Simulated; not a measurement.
A user runs the unnamed code on a (110) slab of Y (cut from a parent of space group no. 194; 6 atoms in the cell) and asks whether the run is sound. The aim is a self-consistent single point with DFT, LDA (PW92), plane waves, PAW files made with PBE.

Cell that was meant: a = 5.8792 Å, b = 6.3091 Å, c = 17.6426 Å, α = 90.00°, β = 90.00°, γ = 90.00°.

Part of the input:

Unnamed-code input:
```yaml
    - { symbol: Y, position: [0.259262, 0.910586, 0.499639] }
    - { symbol: Y, position: [0.750404, 0.078530, 0.602314] }
    - { symbol: Y, position: [0.228732, 0.424726, 0.598746] }
basis:
  ecutwfc: 170.0
kpoints:
  mp_grid: { grid: [6, 5, 1] }
hamiltonian:
```

The program printed (abridged):

```
   [... lines left out ...]
Space group: P1 (ITA 1), of the structure as read, at distance tolerance 8.7e-5 Å
k-points: 16 of 30 (time reversal used)
PAW frozen core: Y, regenerated for the run's functional, and the local potential with it
Initial density: superposition of atomic densities (neutral atoms: chi_scale 0, normalization atom)
Initial wavefunctions: pseudopotential atomic-orbital guess
Eigensolver: davidson
Functional: x = slater, c = lda
SCF iter   1: F=—  HF=-22457.931784 eV  |F-HF|=—  |Δ(HF+E_count)|=         —  Δρ=2.89e-2  dr2=2.45e1  ethr=3.10e-3  ⟨swp⟩=8.4  Hψ=3066  notcnv=0
all-band conjugate gradients solve this SCF's bands
preconditioner: auto → LDOS
SCF iter   2: F=—  HF=-22453.462312 eV  |F-HF|=—  |Δ(HF+E_count)|=    4.47e0  Δρ=1.38e-2  dr2=4.72e0  ethr=3.10e-3  ⟨swp⟩=4.4  Hψ=1775  notcnv=0
   [... lines left out ...]
SCF iter   8: F=—  HF=-22452.755755 eV  |F-HF|=—  |Δ(HF+E_count)|=   2.26e-5  Δρ=3.55e-5  dr2=4.02e-5  ethr=4.36e-7  ⟨swp⟩=1.8  Hψ=735  notcnv=0
SCF iter   9: F=—  HF=-22452.755750 eV  |F-HF|=—  |Δ(HF+E_count)|=   4.99e-6  Δρ=7.09e-6  dr2=1.14e-6  ethr=6.09e-8  ⟨swp⟩=2.4  Hψ=986  notcnv=0
SCF iter  10: F=-22452.755750 eV  HF=-22452.755750 eV  |F-HF|=2.03e-8  |Δ(HF+E_count)|=   8.46e-8  Δρ=1.86e-6  dr2=4.45e-8  ethr=1.52e-10  ⟨swp⟩=15.9  Hψ=3735  notcnv=0
SCF 1 converged in 10 iterations: F = -22452.755750 eV  dr2 = 4.45e-8
Free energy (F): -22452.755750 eV
Internal energy: -22452.241909 eV  (E = F + TS)
E sigma→0 (E₀):  -22452.498830 eV
Entropy (-TS):   -0.513840 eV (-85.640 meV/atom)
Fermi energy:    0.732905 eV
--- Forces (eV/Å), atoms counted from 1 ---
  atom   1  Y      0.18919642    -0.04965365     0.63344581
  atom   2  Y     -0.16523278     0.17335638     0.54036155
  atom   3  Y     -0.06334560    -0.43381990     0.20997823
  atom   4  Y     -0.16775692     0.35510355     0.04535731
  atom   5  Y     -0.04641733    -0.17497410    -0.82162970
  atom   6  Y      0.25373244     0.13317324    -0.60536577
--- Stress (GPa, compression-positive) ---
       -2.379732       0.003036       0.075807
        0.003036      -2.225202      -0.063948
        0.075807      -0.063948      -1.036439
  P = ⅓ Tr σ = -1.8805 GPa (-18.805 kbar)
  The stress holds the Pulay correction. Without it, at fixed plane waves, as pw.x and ABINIT print it: P = -16.2501 GPa
```

**Question.** Is anything amiss in this input, and did it matter?

**Answer.** The run is not sound. The fault is a basis or grid far too coarse for these potentials. At a cutoff of 170 eV the total energy is far from converged, though the forces and the Pulay-corrected pressure hardly change here. To fix it, restore the cutoff that the potentials need and check convergence. The run converged in 10 iterations without an error; against the sound input the free energy rises by 2.50 eV/atom and the largest force moves little (0.849 to 0.841 eV/Å).

The sound input it was made from differs as follows (other fixes are possible):
```diff
-basis:
-  ecutwfc: 170.0
```

With that input, the run converged in 11 iterations: free energy E − TS (on the zero of these files) -22467.7540 eV; Fermi level (on the code's own zero) 0.70 eV; pressure averaged over the cell with its vacuum -1.93 GPa; largest force (vector length) 0.849 eV/Å (DFT, LDA (PW92), plane waves, PAW files made with PBE).

On the sound input: the starting cell comes from a database of computed structures (which also holds hypothetical and non-ambient phases and stackings), without a prior relaxation at this level. The slab is cut from that crystal, and its faces are unrelaxed. Its atoms were displaced at random.
